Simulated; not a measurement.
Results of PBEsol (PAW) for CdS (Fm-3m, No. 225, 4 atoms in the cell; start mp-1181862; high-pressure phase).

Numerical settings: plane-wave cutoff 520 eV, 10×6×10 k mesh (along the axes of the cell as run), Fermi–Dirac smearing 0.01 eV, scalar-relativistic PAW data made under PBE.

Cell (relaxed with PBEsol):

Space group Fm-3m (No. 225); a = b = c = 5.3971 Å, α = β = γ = 90.00°

```
atom  site  symmetry       x       y       z
----  ----  --------  ------  ------  ------
Cd      4b      m-3m  0.5000  0.5000  0.5000
S       4a      m-3m  0.0000  0.0000  0.0000
```
(The calculation used a cell of 4 atoms; values per cell refer to that cell.)

### Question
Estimate the band gap and smallest direct gap on the k points sampled that the calculation returns.

### Answer

* **band gap**: 0.13 eV
* **smallest direct gap on the k points sampled**: 0.99 eV

Spin–orbit coupling is not included.

The computed numbers hold no vibrational or temperature effects.

Computing time: very roughly 2.1 core-minutes.

A start named mp-… is a Materials Project structure, which need not be a measured phase.

The program is a first-principles code.
